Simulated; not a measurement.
Base system: ZnS in the wurtzite structure (space group P6_3mc, No. 186).

```xyz
4
Lattice="3.8451 0.0000 0.0000 -1.9226 3.3300 0.0000 0.0000 0.0000 6.3057" Properties=species:S:1:pos:R:3 pbc="T T T"
Zn     1.9226     1.1100     6.3047
Zn     0.0000     2.2200     3.1519
S      1.9226     1.1100     3.9432
S      0.0000     2.2200     0.7904
```

The other end (x = 1) is CdS in the wurtzite structure (space group P6_3mc, No. 186): 26.04 Å³/atom, gap 1.11 eV.

Method: plane-wave PAW DFT at the PBE level (unnamed code 420 eV), spin-orbit coupling left out.

For the base:

The valence-band top at Γ is 0.00, 0.00, -0.07 eV. The volume per atom is 20.18 Å³.

Modification: a fraction x = 0.667 of the Zn sites is given to Cd, ordered in a cell of 12 atoms (starting symmetry Cmc2_1) and fully relaxed.

Tabulated Pauling electronegativity and covalent radius: Zn 1.65, 1.22 Å; Cd 1.69, 1.44 Å.

Starting cell:

```yaml
crystal:
  lattice:
    - [-4.07837, 0.00000, 0.00000]
    - [0.00000, 0.00000, -6.68820]
    - [2.03919, -10.59592, 0.00000]
  atoms:
    - { symbol: Cd, position: [0.44444, 0.00015, 0.88889] }
    - { symbol: Zn, position: [0.77778, 0.00015, 0.55556] }
    - { symbol: Cd, position: [0.11111, 0.00015, 0.22222] }
    - { symbol: Zn, position: [0.88889, 0.50015, 0.77778] }
    - { symbol: Cd, position: [0.22222, 0.50015, 0.44444] }
    - { symbol: Cd, position: [0.55556, 0.50015, 0.11111] }
    - { symbol: S, position: [0.44444, 0.37465, 0.88889] }
    - { symbol: S, position: [0.77778, 0.37465, 0.55556] }
    - { symbol: S, position: [0.11111, 0.37465, 0.22222] }
    - { symbol: S, position: [0.88889, 0.87465, 0.77778] }
    - { symbol: S, position: [0.22222, 0.87465, 0.44444] }
    - { symbol: S, position: [0.55556, 0.87465, 0.11111] }
```

### Question
How does this affect the valence-band top at Γ?

### Answer
The valence-band top at Γ (three highest levels, from the VBM) changes from 0.00, 0.00, -0.07 eV to 0.00, -0.08, -0.11 eV.

### Question
Estimate the effect on the mixing energy.

### Answer
The mixing energy comes out as +13 meV/atom.

### Question
Estimate the effect on the volume per atom.

### Answer
The volume per atom goes up by 3.76 Å³, from 20.18 Å³ to 23.94 Å³.

Each cell is one ordered arrangement of few atoms, which overstates ordering effects compared with a random alloy. No phonon test of stability was made.
